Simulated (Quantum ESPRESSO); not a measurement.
Output of a Quantum ESPRESSO run (abridged):

```
     file Zr.pbe-spn-rrkjus_psl.1.0.0.UPF: wavefunction(s)  4S renormalized
     Message from routine setup:
     using ibrav=0 with symmetry is DISCOURAGED, use correct ibrav instead
     G-vector sticks info
     --------------------
     sticks:   dense  smooth     PW     G-vecs:    dense   smooth      PW
     Sum        1147     757    223                52155    28389    4513

     bravais-lattice index     =            0
     lattice parameter (alat)  =       7.0731  a.u.
     unit-cell volume          =     514.6125 (a.u.)^3
     number of atoms/cell      =            3
     number of atomic types    =            2
     number of electrons       =        24.00
     number of Kohn-Sham states=           16
     kinetic-energy cutoff     =      55.0000  Ry
     charge density cutoff     =     330.0000  Ry
     scf convergence threshold =      1.0E-11
     mixing beta               =       0.7000
     number of iterations used =            8  plain     mixing
     Exchange-correlation= PBE
                           (   1   4   3   4   0   0   0)

     crystal axes: (cart. coord. in units of alat)
               a(1) = (   1.000000   0.000000   0.000000 )
               a(2) = (  -0.500000   0.866025   0.000000 )
               a(3) = (   0.000000   0.000000   1.679260 )

     reciprocal axes: (cart. coord. in units 2 pi/alat)
               b(1) = (  1.000000  0.577350 -0.000000 )
               b(2) = (  0.000000  1.154701  0.000000 )
               b(3) = (  0.000000 -0.000000  0.595501 )

     ./Zr.pbe-spn-rrkjus_psl.1.0.0.UPF
     Pseudo is Ultrasoft + core correction, Zval = 12.0
     Using radial grid of 1225 points,  6 beta functions with:
     Q(r) pseudized with 0 coefficients

     ./Se.pbe-n-rrkjus_psl.1.0.0.UPF
     Pseudo is Ultrasoft + core correction, Zval =  6.0
     Using radial grid of 1211 points,  4 beta functions with:
     Q(r) pseudized with 0 coefficients

     atomic species   valence    mass     pseudopotential
     Zr               12.00    91.22400     Zr( 1.00)
     Se                6.00    78.97100     Se( 1.00)

     12 Sym. Ops., with inversion, found

   Cartesian axes

     site n.     atom                  positions (alat units)
         1        Zr     tau(   1) = (   0.0000000   0.0000000   0.0000000  )
         2        Se     tau(   2) = (   0.5000000   0.2886751   1.2693188  )
         3        Se     tau(   3) = (  -0.0000000   0.5773503   0.4099409  )

   Crystallographic axes

     site n.     atom                  positions (cryst. coord.)
         1        Zr     tau(   1) = (  0.0000000  0.0000000  0.0000000  )
         2        Se     tau(   2) = (  0.6666667  0.3333333  0.7558800  )
         3        Se     tau(   3) = (  0.3333333  0.6666667  0.2441200  )

     number of k points=    35  Fermi-Dirac smearing, width (Ry)=  0.0037
                       cart. coord. in units 2pi/alat
        k(    1) = (   0.0000000   0.0000000   0.0000000), wk =   0.0078125
        k(    2) = (   0.0000000   0.0000000   0.1488751), wk =   0.0156250
        k(    3) = (   0.0000000   0.0000000  -0.2977503), wk =   0.0078125
   [... 32 lines left out ...]

     Dense  grid:    52155 G-vectors     FFT dimensions: (  45,  45,  72)

     Smooth grid:    28389 G-vectors     FFT dimensions: (  36,  36,  60)

     Initial potential from superposition of free atoms

     starting charge      23.9977, renormalised to      24.0000

     Self-consistent Calculation

     iteration #  1     ecut=    55.00 Ry     beta= 0.70
     Davidson diagonalization with overlap

---- Real-time Memory Report at c_bands before calling an iterative solver
           212 MiB given to the printing process from OS
            66 MiB allocation reported by mallinfo(arena+hblkhd)
------------------
     ethr =  1.00E-02,  avg # of iterations =  2.1

     Threshold (ethr) on eigenvalues was too large:
     Diagonalizing with lowered threshold

     Davidson diagonalization with overlap

---- Real-time Memory Report at c_bands before calling an iterative solver
           246 MiB given to the printing process from OS
           108 MiB allocation reported by mallinfo(arena+hblkhd)
------------------
     ethr =  4.52E-04,  avg # of iterations =  1.7

     total energy              =    -141.30020722 Ry
     estimated scf accuracy    <       0.11421075 Ry

     iteration #  2     ecut=    55.00 Ry     beta= 0.70
     Davidson diagonalization with overlap

---- Real-time Memory Report at c_bands before calling an iterative solver
           275 MiB given to the printing process from OS
           113 MiB allocation reported by mallinfo(arena+hblkhd)
------------------
     ethr =  4.76E-04,  avg # of iterations =  3.3

     total energy              =    -141.31111385 Ry
     estimated scf accuracy    <       0.07475891 Ry

     iteration #  3     ecut=    55.00 Ry     beta= 0.70
     Davidson diagonalization with overlap

---- Real-time Memory Report at c_bands before calling an iterative solver
           279 MiB given to the printing process from OS
           114 MiB allocation reported by mallinfo(arena+hblkhd)
------------------
     ethr =  3.11E-04,  avg # of iterations =  2.7

     total energy              =    -141.32930326 Ry
     estimated scf accuracy    <       0.04541840 Ry

   [... 7 blocks of this kind left out ...]

     iteration # 11     ecut=    55.00 Ry     beta= 0.70
     Davidson diagonalization with overlap

---- Real-time Memory Report at c_bands before calling an iterative solver
           286 MiB given to the printing process from OS
           120 MiB allocation reported by mallinfo(arena+hblkhd)
------------------
     ethr =  2.49E-12,  avg # of iterations =  4.0

     total energy              =    -141.33600508 Ry
     estimated scf accuracy    <          8.4E-11 Ry

     iteration # 12     ecut=    55.00 Ry     beta= 0.70
     Davidson diagonalization with overlap

---- Real-time Memory Report at c_bands before calling an iterative solver
           286 MiB given to the printing process from OS
           120 MiB allocation reported by mallinfo(arena+hblkhd)
------------------
     ethr =  3.49E-13,  avg # of iterations =  2.0

     End of self-consistent calculation

          k = 0.0000 0.0000 0.0000 (  3575 PWs)   bands (ev):

   -41.9223 -20.0081 -19.8784 -19.8784  -5.8992  -4.6216   2.6508   4.6372
     4.6372   7.2713   7.4231   7.4231   8.5088   8.5088   9.0290  11.9935

     occupation numbers
     1.0000   1.0000   1.0000   1.0000   1.0000   1.0000   1.0000   1.0000
     1.0000   0.9984   0.9675   0.9675   0.0000   0.0000   0.0000   0.0000

          k = 0.0000 0.0000 0.1489 (  3556 PWs)   bands (ev):

   -41.9223 -20.0082 -19.8783 -19.8783  -5.8073  -4.7643   3.0435   4.6539
     4.6539   6.3218   7.3579   7.3579   8.4976   8.4976   9.3524  12.1572

     occupation numbers
     1.0000   1.0000   1.0000   1.0000   1.0000   1.0000   1.0000   1.0000
     1.0000   1.0000   0.9910   0.9910   0.0000   0.0000   0.0000   0.0000

   [... 33 blocks of this kind left out ...]

     the Fermi energy is     7.5929 ev

!    total energy              =    -141.33600508 Ry
     estimated scf accuracy    <          4.7E-12 Ry
     smearing contrib. (-TS)   =      -0.00003816 Ry
     internal energy E=F+TS    =    -141.33596691 Ry

     The total energy is F=E-TS. E is the sum of the following terms:
     one-electron contribution =     -53.37945580 Ry
     hartree contribution      =      34.60137592 Ry
     xc contribution           =     -30.96498603 Ry
     ewald contribution        =     -91.59290101 Ry

     convergence has been achieved in  12 iterations

     Forces acting on atoms (cartesian axes, Ry/au):

     atom    1 type  1   force =     0.00000000    0.00000000    0.00000000
     atom    2 type  2   force =    -0.00000000   -0.00000000   -0.02979648
     atom    3 type  2   force =    -0.00000000   -0.00000000    0.02979648

     Total force =     0.042139     Total SCF correction =     0.000003

          total   stress  (Ry/bohr**3)                   (kbar)     P=       52.01
   0.00033603   0.00000000   0.00000000           49.43        0.00        0.00
   0.00000000   0.00033603   0.00000000            0.00       49.43        0.00
   0.00000000   0.00000000   0.00038869            0.00        0.00       57.18

   JOB DONE.
```

Problem. What input produced this log?

Solution. Other spellings and defaults could give the same log, and not every line can be read from it. The input that was run (DFT, PBE, plane waves, PSlibrary ultrasoft (PBE) pseudopotentials):

```fortran
&control
    calculation = 'scf'
    prefix = 'scf'
    outdir = './work'
    pseudo_dir = './'
    verbosity = 'high'
    tprnfor = .true.
    tstress = .true.
/
&system
    ibrav = 0
    nat = 3
    ntyp = 2
    ecutwfc = 55
    ecutrho = 330
    occupations = 'smearing'
    smearing = 'fd'
    degauss = 0.0036749
/
&electrons
    conv_thr = 1.0e-11
/
ATOMIC_SPECIES
Zr    91.2240  Zr.pbe-spn-rrkjus_psl.1.0.0.UPF
Se    78.9710  Se.pbe-n-rrkjus_psl.1.0.0.UPF
CELL_PARAMETERS bohr
   7.0731131878     0.0000000000     0.0000000000
  -3.5365565939     6.1254957045     0.0000000000
   0.0000000000     0.0000000000    11.8775938769
ATOMIC_POSITIONS crystal
Zr    0.0000000000    0.0000000000    0.0000000000
Se    0.6666666667    0.3333333333    0.7558800000
Se    0.3333333333    0.6666666667    0.2441200000
K_POINTS automatic
8 8 4  0 0 0
```

The starting cell comes from a database of computed structures (which also holds hypothetical and non-ambient phases and stackings), without a prior relaxation at this level. Its lattice was rescaled by a random factor within 2.5 % of one. With a pressure of about 5 GPa the cell is away from its equilibrium volume at this level.
